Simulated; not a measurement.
Consider Zr in the hcp (Mg type) structure (space group P6_3/mmc, No. 194; a = 3.183 Å, c = 5.124 Å; relaxed with 0.1 eV smearing). Axes: x lies along a and z along c of the hexagonal cell.

The values are results of PBEsol, without spin-orbit coupling, earlier PAW set, not measurements.

Before the change:

- Band gap = zero
- Pressure = 0.0 GPa

Perturbation: strain tensor (xx, yy, zz, yz, xz, xy) = (−0.66, −0.60, +1.56, +0.30, −0.27, −0.96) %, atoms relaxed at fixed cell.

Q: How does this affect the band gap, pressure, energy relative to the base and largest internal atomic displacement?

A: The band gap stays zero; the pressure (mean of the normal stresses, compression positive) goes from zero to -0.4 GPa; the energy grows by 2.9 meV/atom; the largest internal atomic displacement amounts to 0.027 Å.

No phonon test of stability was made. All final runs are without spin polarisation.
